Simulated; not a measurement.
## Cs2AgBiBr6: response to strain

Consider Cs$_{2}$AgBiBr$_{6}$ (space group Fm-3m, No. 225).

```yaml
crystal:
  lattice:
    - [0.00000, 5.73955, 5.73955]
    - [5.73955, 0.00000, 5.73955]
    - [5.73955, 5.73955, 0.00000]
  atoms:
    - { symbol: Bi, position: [0.00000, 0.00000, 0.00000] }
    - { symbol: Ag, position: [0.50000, 0.50000, 0.50000] }
    - { symbol: Cs, position: [0.25000, 0.25000, 0.25000] }
    - { symbol: Cs, position: [0.75000, 0.75000, 0.75000] }
    - { symbol: Br, position: [0.25134, 0.74866, 0.25134] }
    - { symbol: Br, position: [0.25134, 0.74866, 0.74866] }
    - { symbol: Br, position: [0.74866, 0.25134, 0.74866] }
    - { symbol: Br, position: [0.74866, 0.25134, 0.25134] }
    - { symbol: Br, position: [0.25134, 0.25134, 0.74866] }
    - { symbol: Br, position: [0.74866, 0.74866, 0.25134] }
```

Strains are applied to the cell and any free atomic positions relax.

The values are results of PBE, PAW, 420 eV (scalar-relativistic without spin-orbit coupling), not measurements.

```
isotropic strain (%)  band gap (eV)
--------------------  -------------
-3                             1.17
-2.25                          1.21
-1.5                           1.25
-0.75                             ?
0                              1.33
```

Problem. Fit E_g = E₀ + Dε (ε in %) to the rows shown and predict the withheld row.

Solution. Least squares on the printed values gives E₀ = 1.33 eV, D = 53.3 meV per % of strain (largest residual 0.00 eV); this predicts 1.29 eV, and the run gives 1.29 eV, in agreement.

The k-mesh is 5×5×5 and Γ-centred. It leaves out the zone-boundary points X and L, where the edges of this indirect gap lie, so gaps read on it can be too large and their slope with strain somewhat off. With Bi present, leaving out spin-orbit coupling can change the band edges. Stability against distortions was not tested.
